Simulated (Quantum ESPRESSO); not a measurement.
**Refining one setting for Ta5Sb4 (I4/m, 9 atoms in the cell)**

```cif
data_Sb8Ta10
_chemical_formula_sum 'Ta10 Sb8'
_space_group_name_H-M_alt 'I4/m'
_space_group_IT_number 87
_space_group_name_Hall '-I 4'
_cell_length_a 10.42201
_cell_length_b 10.42201
_cell_length_c 3.39849
_cell_angle_alpha 90.000
_cell_angle_beta 90.000
_cell_angle_gamma 90.000
loop_
_atom_site_label
_atom_site_type_symbol
_atom_site_symmetry_multiplicity
_atom_site_Wyckoff_symbol
_atom_site_fract_x
_atom_site_fract_y
_atom_site_fract_z
_atom_site_occupancy
Ta1 Ta 8 h 0.34864 0.04609 0.00000 1
Ta2 Ta 2 a 0.00000 0.00000 0.00000 1
Sb1 Sb 8 h 0.36499 0.32259 0.00000 1
```
(The calculation used a cell of 9 atoms; values per cell refer to that cell.)

Computed with PBEsol, GBRV 1.5 ultrasoft (PBESOL) pseudopotentials (plane waves; Quantum ESPRESSO).

The starting cell comes from a database of computed structures (which also holds hypothetical and non-ambient phases and stackings), without a prior relaxation at this level. Spin polarisation is off. In the base run, with a pressure of about -6 GPa the cell is away from its equilibrium volume at this level.

Held fixed: ecutwfc = 40 Ry; ecutrho = 320 Ry; occupations = smearing; smearing = methfessel-paxton; degauss = 0.0147 Ry; potentials = {Ta: ta_pbesol_v1.uspp.F.UPF, Sb: sb_pbesol_v1.4.uspp.F.UPF}; conv_thr = 1e-10 Ry; mixing_beta = 0.7.

ΔF is the free energy per atom less that of the last row (automatic 7 7 7 0 0 0).

```json
[
 {"K_POINTS": "automatic 1 1 1 0 0 0", "ΔF (meV/atom)": "606.1", "pressure (GPa)": "-5.81", "largest force (eV/Å)": "1.425", "k-points": "1", "plane waves": "5347"},
 {"K_POINTS": "automatic 2 2 2 0 0 0", "ΔF (meV/atom)": "111.4", "pressure (GPa)": "-5.40", "largest force (eV/Å)": "0.429", "k-points": "4", "plane waves": "5347"},
 {"K_POINTS": "automatic 3 3 3 0 0 0", "ΔF (meV/atom)": "4.1", "pressure (GPa)": "-6.06", "largest force (eV/Å)": "0.462", "k-points": "6", "plane waves": "5347"},
 {"K_POINTS": "automatic 4 4 4 0 0 0", "ΔF (meV/atom)": "6.6", "pressure (GPa)": "-6.22", "largest force (eV/Å)": "0.401", "k-points": "14", "plane waves": "5352"},
 {"K_POINTS": "automatic 5 5 5 0 0 0", "ΔF (meV/atom)": "1.18", "pressure (GPa)": "-6.31", "largest force (eV/Å)": "0.175", "k-points": "21", "plane waves": "5354"},
 {"K_POINTS": "automatic 6 6 6 0 0 0", "ΔF (meV/atom)": "0.08", "pressure (GPa)": "-6.23", "largest force (eV/Å)": "0.207", "k-points": "36", "plane waves": "5347"},
 {"K_POINTS": "automatic 7 7 7 0 0 0", "ΔF (meV/atom)": "0.00", "pressure (GPa)": "-6.21", "largest force (eV/Å)": "0.211", "k-points": "52", "plane waves": "5354"}
]
```

Pressure within 0.5 GPa of the last row: from K_POINTS = automatic 3 3 3 0 0 0 on; the one before it is off by 0.81 GPa. The value it settles on is -6.2 GPa at this level of theory and with the other settings as held.

Energy within 10 meV/atom of the last row: from K_POINTS = automatic 3 3 3 0 0 0 on; the one before it is off by 110 meV/atom.
